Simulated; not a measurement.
# What pressure 1.5 GPa does to Ce

Consider Ce in the fcc (Cu type) structure (space group Fm-3m, No. 225; a = 4.6644 Å).

Perturbation: cell and atoms relaxed at a pressure of 1.5 GPa.

All numbers come from an electronic-structure code, r2SCAN, PAW, cutoff 500 eV, no SOC, earlier PAW set. k-mesh 17×17×17 (Γ-centred); smearing 0.05 eV (Fermi–Dirac).

- Volume per atom = 24.58 Å³ (base 25.37 Å³)
- Density = 9.47 g/cm³ (base 9.17 g/cm³)
- Shortest interatomic distance = 3.263 Å (base 3.298 Å)
- Enthalpy H = E + PV relative to the base's energy = +0.23 eV/atom
- Band gap = zero (base zero)

Final structure:

```xyz
1
Lattice="0.0000 2.3076 2.3076 2.3076 0.0000 2.3076 2.3076 2.3076 0.0000" Properties=species:S:1:pos:R:3 pbc="T T T"
Ce     0.0000     0.0000     0.0000
```

Cost of the whole job for the changed cell (relaxation, final SCF and bands): about 90 core-seconds (a rough figure).

The 4f electrons are in the valence with no U and their state was not checked, so volumes and moments can be off. Load acts through the strain it causes; cell and atoms are relaxed under it. Stability against distortions was not tested. Starting moments died away, wholly or in part, for the base; another magnetic solution may exist. The final runs are not spin-polarised: both cells are in the collapsed, α-like state of cerium, so the change shown is plain compression of that state and leaves out the γ–α volume collapse that real cerium shows under pressure at room temperature.
